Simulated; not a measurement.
Cost and result by functional for the adsorption energy of CO on the 1x1 (111) surface of rock-salt TiN (cut with top plane N), one in a 2x2 cell, started at the site 'bridge N (span 1.7 Å)', in the program (plane waves, PAW). Single points on the PBE structure, on one kind of machine; costs are rough ratios of the slab run's core time (references not counted) to the cheapest single point. r2SCAN's cost holds its higher cutoff (500 against 420 eV). Differences are taken against r2SCAN for comparison alone: no measured value is at hand, so the table doesn't rank accuracy.

Host crystal: rock-salt TiN, a metal or without a clear band gap (PBE).

Model: 30-atom slab, 6.9 Å thick at the start under the adsorbate (thin: gaps and levels are the slab's own; with N planes on both faces it is N-rich, Ti12N16, and unlike the bulk has a gap, 1.1 eV on its mesh), 5x5x1 mesh, Fermi-Dirac 0.1 eV, dipole correction, 12 atoms held, the rest relaxed; symmetry of the start imposed; no spin, no spin-orbit, no U, no dispersion correction. At the end no host atom lies within bonding distance. In PBE it is, or lies within 0.03 eV of, the lowest of the starts that converged. These notes are the PBE run's. Adsorption energies are against CO(g). A negative adsorption energy means that the adsorbate is more stable on the surface than in its reference.

| functional | relative cost | adsorption energy (eV) | less r2SCAN (eV) |
|---|---|---|---|
| RPBE | 1 | 0.00 | 0.02 |
| r2SCAN | 2 | -0.02 | 0.00 |
| PBE (the relaxed run's value) | – | -0.01 | 0.01 |

The values span 0.02 eV, while the single points' costs differ by a factor of roughly 2. Differences are of unrounded values.

The program is a first-principles code.
